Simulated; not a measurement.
zinc blende GaN, (001) cell, strained to AlN +1.0% (GaN held in this type, which need not be the stable form; held in plane at the lattice of AlN strained by +1 %): strain -2.23 and -2.23 % in plane, +2.25 % along the normal after relaxing.

```xyz
4
Lattice="3.1446 0.0000 0.0000 0.0000 3.1446 0.0000 0.0000 0.0000 4.6507" Properties=species:S:1:pos:R:3 pbc="T T T"
Ga     0.0000     0.0000     0.0000
N      1.5723     0.0000     1.1627
Ga     1.5723     1.5723     2.3253
N      0.0000     1.5723     3.4880
```

Levels used, each named beside its values: PBE (plane waves to 420 eV, PAW); r2SCAN (plane waves to 500 eV, PAW); PBE with spin-orbit coupling (plane waves to 420 eV, PAW); HSE06 (plane waves to 420 eV, PAW); HSE06 with spin-orbit coupling (plane waves to 420 eV, PAW). Geometries and values that name no level are of the first. Values not marked SOC have no spin–orbit coupling; PBE gaps are too small against experiment. Its k-point mesh 10×10×7, Fermi–Dirac width 0.01 eV. HSE06 ran on meshes of its own (6×6×4, 5×5×4); its edges and gaps are taken over the mesh and over extra points off it, mostly where PBE has its edges.

All levels ran on one geometry.

```tsv
level	mesh	gap (eV)	valence edge over the mean potential (eV)	conduction edge (eV)
PBE	10×10×7	1.60	4.40	6.01
r2SCAN	10×10×7	2.01	4.13	6.14
HSE06	6×6×4	2.84	3.57	6.41
PBE+SOC	10×10×7	1.60	4.40	6.01
HSE06+SOC	5×5×4	2.84	3.58	6.42
```
